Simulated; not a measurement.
Electronic density of states of amorphous Si₂₄O₄₈Co, density 2.31 g/cm³, on a 2×2×2 Γ-centred mesh with a Gaussian width of 0.1 eV; energies count from the Fermi level, whose place inside the gap is arbitrary. Cell and mesh are small, so fine structure isn't converged. Calculation: PBE, scalar-relativistic without spin-orbit coupling (plane waves to 420 eV, PAW). Sampling: a 2×2×2 Γ-centred mesh; Fermi-Dirac width 0.01 eV; collinear spin, started from moments on atoms; no Hubbard U, moments started parallel, and no other order was tried (at the end a net moment of 1.0 μB). In the spin-polarised cell the level spacing at the Fermi energy can part levels of unlike spin. At PBE the levels at both edges of the gap are localised (band-tail or defect states), and the nearest spread-out levels lie 5.5 eV apart at the zone centre.

Preparation: random packing, a CHGNet melt and quench, and a DFT relaxation. O atoms were pushed apart under 1.9 Å during the dynamics, to hinder bonds among them. The hot cell started wider than the set density and was brought back towards it in steps. It is the lowest in DFT energy of 2 quenches. It is a model cell: composition and starting density were chosen by hand, and all elements were melted together. No dispersion term was used. Its density started from a set value of 2.27 and ended at 2.31 g/cm³. Cooling (nominally 400 K/ps over its main leg) ran many orders faster than in experiment, which tends to leave more defects and strain. One small periodic cell is one sample of the glass; other quenches scatter about these values. The volume was free in the relaxation, at fixed shape. Stress components on the final sampling reach 2.2 GPa.

(E - EF (eV), states/(eV atom)): (-12.00, 0.15); (-11.90, 0.21); (-11.80, 0.20); (-11.70, 0.14); (-11.60, 0.16); (-11.50, 0.17); (-11.40, 0.19); (-11.30, 0.26); (-11.20, 0.29); (-11.10, 0.24); (-11.00, 0.18); (-10.90, 0.14); (-10.80, 0.15); (-10.70, 0.15); (-10.60, 0.16); (-10.50, 0.21); (-10.40, 0.20); (-10.30, 0.16); (-10.20, 0.16); (-10.10, 0.20); (-10.00, 0.16); (-9.90, 0.14); (-9.80, 0.18); (-9.70, 0.22); (-9.60, 0.21); (-9.50, 0.21); (-9.40, 0.21); (-9.30, 0.19); (-9.20, 0.18); (-9.10, 0.21); (-9.00, 0.27); (-8.90, 0.32); (-8.80, 0.35); (-8.70, 0.41); (-8.60, 0.48); (-8.50, 0.55); (-8.40, 0.58); (-8.30, 0.57); (-8.20, 0.62); (-8.10, 0.62); (-8.00, 0.46); (-7.90, 0.33); (-7.80, 0.40); (-7.70, 0.43); (-7.60, 0.35); (-7.50, 0.35); (-7.40, 0.40); (-7.30, 0.33); (-7.20, 0.32); (-7.10, 0.32); (-7.00, 0.33); (-6.90, 0.32); (-6.80, 0.18); (-6.70, 0.26); (-6.60, 0.35); (-6.50, 0.35); (-6.40, 0.31); (-6.30, 0.38); (-6.20, 0.47); (-6.10, 0.55); (-6.00, 0.60); (-5.90, 0.62); (-5.80, 0.63); (-5.70, 0.63); (-5.60, 0.68); (-5.50, 0.77); (-5.40, 0.81); (-5.30, 0.77); (-5.20, 0.80); (-5.10, 0.79); (-5.00, 0.84); (-4.90, 0.91); (-4.80, 0.92); (-4.70, 0.86); (-4.60, 0.77); (-4.50, 0.70); (-4.40, 0.75); (-4.30, 0.86); (-4.20, 0.93); (-4.10, 0.89); (-4.00, 0.83); (-3.90, 0.91); (-3.80, 0.90); (-3.70, 0.83); (-3.60, 0.70); (-3.50, 0.51); (-3.40, 0.52); (-3.30, 0.51); (-3.20, 0.30); (-3.10, 0.12); (-3.00, 0.04); (-2.90, 0.00); (-2.80, 0.00); (-2.70, 0.00); (-2.60, 0.00); (-2.50, 0.00); (-2.40, 0.03); (-2.30, 0.07); (-2.20, 0.05); (-2.10, 0.07); (-2.00, 0.05); (-1.90, 0.01); (-1.80, 0.05); (-1.70, 0.07); (-1.60, 0.02); (-1.50, 0.00); (-1.40, 0.00); (-1.30, 0.03); (-1.20, 0.08); (-1.10, 0.09); (-1.00, 0.12); (-0.90, 0.07); (-0.80, 0.02); (-0.70, 0.06); (-0.60, 0.12); (-0.50, 0.14); (-0.40, 0.07); (-0.30, 0.01); (-0.20, 0.00); (-0.10, 0.00); (0.00, 0.00); (0.10, 0.00); (0.20, 0.00); (0.30, 0.01); (0.40, 0.05); (0.50, 0.06); (0.60, 0.02); (0.70, 0.00); (0.80, 0.00); (0.90, 0.00); (1.00, 0.00); (1.10, 0.03); (1.20, 0.07); (1.30, 0.03); (1.40, 0.01); (1.50, 0.02); (1.60, 0.05); (1.70, 0.05); (1.80, 0.01); (1.90, 0.00); (2.00, 0.00); (2.10, 0.01); (2.20, 0.03); (2.30, 0.04); (2.40, 0.06); (2.50, 0.06); (2.60, 0.06); (2.70, 0.05); (2.80, 0.05); (2.90, 0.07); (3.00, 0.11); (3.10, 0.10); (3.20, 0.11); (3.30, 0.13); (3.40, 0.11); (3.50, 0.12); (3.60, 0.13); (3.70, 0.11); (3.80, 0.12); (3.90, 0.13); (4.00, 0.15); (4.10, 0.17); (4.20, 0.17); (4.30, 0.23); (4.40, 0.25); (4.50, 0.20); (4.60, 0.19); (4.70, 0.25); (4.80, 0.29); (4.90, 0.32); (5.00, 0.31); (5.10, 0.30); (5.20, 0.32); (5.30, 0.40); (5.40, 0.43); (5.50, 0.51); (5.60, 0.56); (5.70, 0.59); (5.80, 0.56); (5.90, 0.57)

The level spacing at the Fermi energy on this mesh is 0.93 eV; the broadening fills part of it in the curve.
